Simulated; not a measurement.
**Response to strain in K**

The parent structure is K in the bcc (W type) structure (space group Im-3m, No. 229; a = 5.288 Å; relaxed with 0.1 eV smearing). Axes: x, y, z lie along the cube axes.

Strains are applied to the cell and any free atomic positions relax.

Computed with PBE (plane waves to 420 eV, PAW, no spin-orbit coupling).

Notes on the quantities. energy relative to the base: free energy F.

```
variant                      volume per atom  energy relative to the base
---------------------------  ---------------  ---------------------------
base                                73.94 Å³                   0 meV/atom
tensor shear ε_xy = +2.00 %         73.91 Å³                +1.0 meV/atom
tensor shear ε_xy = +1.14 %         73.93 Å³                +0.3 meV/atom
tensor shear ε_xy = +1.71 %         73.92 Å³                +0.7 meV/atom
tensor shear ε_xy = +1.43 %         73.92 Å³                +0.5 meV/atom
tensor shear ε_xy = +0.86 %         73.93 Å³                +0.2 meV/atom
tensor shear ε_xy = +0.57 %         73.94 Å³                +0.1 meV/atom
tensor shear ε_xy = +0.29 %         73.94 Å³                 0.0 meV/atom
```

No phonon test of stability was made.

The program is a code for electronic structure.
